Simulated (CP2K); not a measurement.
**A short convergence ladder for CsPbCl3 (Pm-3m, 5 atoms in the cell)**

```
CELL_PARAMETERS angstrom
      5.63805     0.00000     0.00000
      0.00000     5.63805     0.00000
      0.00000     0.00000     5.63805
ATOMIC_POSITIONS crystal
  Cs 0.00000 0.00000 0.00000
  Pb 0.50000 0.50000 0.50000
  Cl 0.50000 0.00000 0.50000
  Cl 0.00000 0.50000 0.50000
  Cl 0.50000 0.50000 0.00000
```

Base method: PBE, GPW, DZVP-MOLOPT-SR-GTH basis, GTH-PBE potentials (GTH_POTENTIALS) (CP2K 2026.2).

Base settings: CUTOFF = 500 Ry; REL_CUTOFF = 60 Ry; SMEAR/METHOD = FERMI_DIRAC; ELECTRONIC_TEMPERATURE = 580.23 K; KPOINTS/SCHEME = MONKHORST-PACK 2 2 2; GAMMA_CENTERED = T; XC_FUNCTIONAL = PBE; Cs/BASIS_SET = DZVP-MOLOPT-SR-GTH; Cs/POTENTIAL = GTH-PBE-q9; Pb/BASIS_SET = DZVP-MOLOPT-SR-GTH.

**The size of a vacancy's supercell**

On CsPbCl₃ (Pm-3m, 10 atoms in the cell), and larger cells.

Steps: 2 x 1 x 1 supercell, one Cl atom taken out, nothing relaxed; 2 x 2 x 1 supercell, one Cl atom taken out, nothing relaxed; and so on up to 2 x 2 x 2 (Γ only), with the mesh thinned in proportion. The vacancy is neutral and leaves an odd number of electrons, but the runs are without spin polarization. The last step is still a small cell, so agreement with it doesn't show the limit of an isolated vacancy.

Only quantities that move along the ladder and can be compared are tabulated.

```tsv
atoms	energy of the cell with the vacancy less the whole one (holds the removed atom on the program's zero: only its change counts) (eV)
10	409.932
20	409.859
40	409.873
```

Smallest size that holds the energy of the cell with the vacancy less the whole one (holds the removed atom on the program's zero: only its change counts) within 0.05 eV of the last step, with all finer ones: 20; the step before is off by 0.059 eV.

On the base run: the starting cell has typed, rounded lattice constants, without a prior relaxation at this level. Its lattice was rescaled by up to half a per cent. Values carry the incompleteness of an atom-centred basis.

Left out of this page: 1 run of the series failed or unconverged.
